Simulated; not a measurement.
One hop of interstitial F in beta Ga2O3, charge state -1

Defect: interstitial F in beta Ga2O3, charge state -1. Calculation: PBE, PAW (plane waves to 420 eV).

Cell of 120 host sites held at the relaxed PBE lattice; the Γ point alone; Fermi-Dirac width 0.01 eV, spin-restricted; finite-size errors left in. No zero-point or tunnelling terms. The charge state is imposed; whether it is stable for some Fermi level was not computed. Sites that were not tried may lie lower.

Barriers: single points on a 2×2×2 k-point mesh shifted by half a step at the bands' geometries.

| Route | Start site over the lowest site run (eV) | Hop (Å) | Forward barrier (eV) | Backward barrier (eV) | Neighbours at the start | Neighbours at the saddle | Saddle order | Forward, on the band's own sampling (eV) |
|---|---|---|---|---|---|---|---|---|
| a concerted move, in which F travels most | 0.00 | 2.27 | 0.49 | 0.49 | 2 Ga at 1.97; O at 2.31, 2 O at 2.37, 2 O at 2.45, O at 2.49 Å | Ga at 2.08, Ga at 2.10, 2 Ga at 2.56; 2 O at 2.31, O at 2.61, O at 2.62 Å | not checked, on a symmetry element | 0.45 |

Paths come from nudged elastic bands with a climbing image.  A band can be held on a symmetry element, so unchecked saddle points there may be too high.
